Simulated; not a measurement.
YN, response to strain

The reference is YN in the rock salt structure (space group Fm-3m, No. 225; a = 4.856 Å). Axes: x, y, z lie along the cube axes.

Strains are applied to the cell and any free atomic positions relax.

Method: PBEsol, PAW, cutoff 420 eV, scalar-relativistic without spin-orbit coupling.

Notes on the quantities. energy relative to the base: free energy F; pressure: mean of the normal stresses, compression positive.

```
change                       energy relative to the base  band gap  pressure
---------------------------  ---------------------------  --------  --------
base                                          0 meV/atom   0.08 eV   0.0 GPa
tensor shear ε_xy = +1.71 %                +6.6 meV/atom      zero   0.0 GPa
tensor shear ε_xy = +0.57 %                +0.7 meV/atom   0.05 eV  0.00 GPa
tensor shear ε_xy = +1.14 %                +2.9 meV/atom      zero   0.0 GPa
tensor shear ε_xy = +2.00 %                +9.0 meV/atom      zero   0.0 GPa
tensor shear ε_xy = +1.43 %                +4.6 meV/atom      zero   0.0 GPa
tensor shear ε_xy = +0.29 %                +0.2 meV/atom   0.06 eV  0.00 GPa
tensor shear ε_xy = +0.86 %                +1.7 meV/atom      zero   0.0 GPa
```

The mesh was chosen for an insulator and is coarse for the gapless case. Stability against distortions was not tested. All final runs are without spin polarisation. Gaps under 0.05 eV, about the width of the smearing, are given as zero. The zero or small gap of YN can change with the level of theory.
